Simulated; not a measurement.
Some atoms of an NVE trajectory of WSe2 (2H layers), cell W32Se64, started from the crystal [in the run: it stayed crystalline; mean temperature 701 K (target 700 K); density 9.24 g/cm³]; time step 3.0 fs, velocity Verlet. The numbers are results of PBE + D3(BJ), large-core Se (plane waves, PAW), not measurements. On the run's last frame a denser k-mesh moved the forces by 0.029 eV/Å rms, the static pressure by -0.41 GPa and the free energy by -21 meV/atom, which is about how far such values are converged.

```csv
atom,mass (u),x y z (Å),v (Å/fs),F (eV/Å)
Se7,78.971,1.47952 4.81331 7.96891,0.001720 -0.001801 -0.003568,-0.1782 -0.5216 0.6303
Se43,78.971,4.89294 10.65720 7.96208,0.001018 0.000107 0.000881,-0.2541 -1.0028 1.6394
Se87,78.971,9.66234 7.62210 8.13353,-0.000120 0.001994 -0.005396,0.7987 0.6623 0.5912
W95,183.840,9.73640 9.58804 9.87673,0.002060 -0.002230 -0.000892,0.5550 -0.9710 0.1311
```

Give their positions one step later.

x' = x + vΔt + FΔt²/(2m), with 1 eV/(Å·u) = 0.0096485 Å/fs².
```csv
atom,x' y' z' (Å)
Se7,1.48458 4.80762 7.95855
Se43,4.89586 10.65697 7.96563
Se87,9.66242 7.62844 8.11767
W95,9.74271 9.58112 9.87409
```
